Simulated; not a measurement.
diamond-type Sn, (110) cell, strained to Sn +3.0% (held in plane at the lattice of Sn strained by +3 %) (the substrate's cell is 0.1 % off cubic on its mesh, so the two in-plane strains differ): strain +3.05 and +2.90 % in plane, -1.69 % along the normal after relaxing.

```
CELL_PARAMETERS angstrom
      4.85170     0.00000     0.00000
      0.00000     6.85157     0.00000
      0.00000     0.00000     4.62881
ATOMIC_POSITIONS crystal
  Sn 0.00000 0.00355 0.00000
  Sn 0.50000 0.24645 0.00000
  Sn 0.50000 0.50355 0.50000
  Sn 0.00000 0.74645 0.50000
```

Methods: PBE (plane waves to 420 eV, PAW); r2SCAN (plane waves to 500 eV, PAW); PBE with spin-orbit coupling (plane waves to 420 eV, PAW); HSE06 (plane waves to 420 eV, PAW); HSE06 with spin-orbit coupling (plane waves to 420 eV, PAW). Geometries and values that name no level are of the first. Values not marked SOC have no spin–orbit coupling. Its k-point mesh 7×5×7, Fermi–Dirac width 0.01 eV. HSE06 ran on meshes of its own (4×3×4); its edges and gaps are taken over the mesh and over extra points off it, mostly where PBE has its edges.

All levels ran on one geometry.

| level | mesh | gap (eV) | valence edge over the mean potential (eV) | conduction edge (eV) |
|---|---|---|---|---|
| PBE | 7×5×7 | closed, bands overlapping by 0.6 | – | – |
| r2SCAN | 7×5×7 | closed, bands overlapping by 0.5 | – | – |
| HSE06 | 4×3×4 | (withheld) | – | – |
| PBE+SOC | 7×5×7 | closed, bands overlapping by 0.6 | – | – |
| HSE06+SOC | 4×3×4 | (withheld) | – | – |

Problem. Some entries are withheld; supply them.

Solution. 
- HSE06, gap (eV): closed, bands overlapping by 0.3
- HSE06+SOC, gap (eV): closed, bands overlapping by 0.3
